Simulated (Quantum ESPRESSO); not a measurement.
Troubleshooting Quantum ESPRESSO: a failed run on SrMg5 (R32, 6 atoms in the cell). The aim is a self-consistent single point with DFT, PBEsol, plane waves, GBRV 1.5 ultrasoft (PBESOL) pseudopotentials.

Cell that was meant: a = 6.6557 Å, b = 6.6557 Å, c = 6.6557 Å, α = 51.57°, β = 51.57°, γ = 51.57°.

Part of the input:

```fortran
    occupations = 'smearing'
    smearing = 'marzari-vanderbilt'
    degauss = 0.0073499
    conv_thr = 1.0d-8
/
&electrons
/
ATOMIC_SPECIES
Sr    87.6200  sr_pbesol_v1.uspp.F.UPF
Mg    24.3050  mg_pbesol_v1.4.uspp.F.UPF
```

Output, abridged:

```
     This program is part of the open-source Quantum ESPRESSO suite
     for quantum simulation of materials; please cite

 %%%%%%%%%%%%%%%%%%%%%%%%%%%%%%%%%%%%%%%%%%%%%%%%%%%%%%%%%%%%%%%%%%%%%%%%%%%%%%
     Error in routine  read_namelists (1):
      bad line in namelist &system: "    conv_thr = 1.0d-8" (error could be in the previous line)
 %%%%%%%%%%%%%%%%%%%%%%%%%%%%%%%%%%%%%%%%%%%%%%%%%%%%%%%%%%%%%%%%%%%%%%%%%%%%%%

     stopping ...
```

From the messages shown, name the fault and mend the input.

The fault is a keyword in the wrong namelist. Each namelist knows its own keys alone. To fix it, move conv_thr from &system to &electrons. The program stopped before any SCF iteration.

The sound input it was made from differs as follows (other fixes are possible):
```diff
-    conv_thr = 1.0d-8
 /
 &electrons
+    conv_thr = 1.0d-8
 /
```

With that input, the run converged in 8 iterations: free energy E − TS -9464.3385 eV; Fermi level (on the code's own zero) 5.23 eV; pressure -0.80 GPa; largest force (vector length) 0.100 eV/Å (DFT, PBEsol, plane waves, GBRV 1.5 ultrasoft (PBESOL) pseudopotentials).

On the sound input: the starting cell comes from a database of computed structures (which also holds hypothetical and non-ambient phases and stackings), without a prior relaxation at this level.
